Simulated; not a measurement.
Given:

```yaml
crystal:
  lattice:
    - [2.06277, 1.19094, 7.30687]
    - [-2.06277, 1.19094, 7.30687]
    - [0.00000, -2.38188, 7.30687]
  atoms:
    - { symbol: Tl, position: [0.50000, 0.50000, 0.50000] }
    - { symbol: Bi, position: [0.00000, 0.00000, 0.00000] }
    - { symbol: S, position: [0.26226, 0.26226, 0.26226] }
    - { symbol: S, position: [0.73774, 0.73774, 0.73774] }
```

No spin polarisation.

Computed with plane-wave PAW DFT at the PBEsol level (unnamed code 420 eV), scalar-relativistic without spin-orbit coupling. k-mesh 9×9×9 (Γ-centred); smearing 0.05 eV (Fermi–Dirac).

Problem. Predict the gap character and valence-band top at Γ.

Solution. The gap character comes out as direct at Γ and the valence-band top at Γ (three highest levels, from the VBM) is 0.00, -1.61, -1.61 eV.

Spin-orbit coupling, missing from the scalar runs, can matter with Bi and Tl. The cells carry an imposed strain or load. Whether these cells are dynamically stable was not tested. The cell was made from TlBiS2 (space group R-3m, No. 166) by this change: isotropic strain +1.00 %. The zero or small gap of TlBiS2 can change with the level of theory.
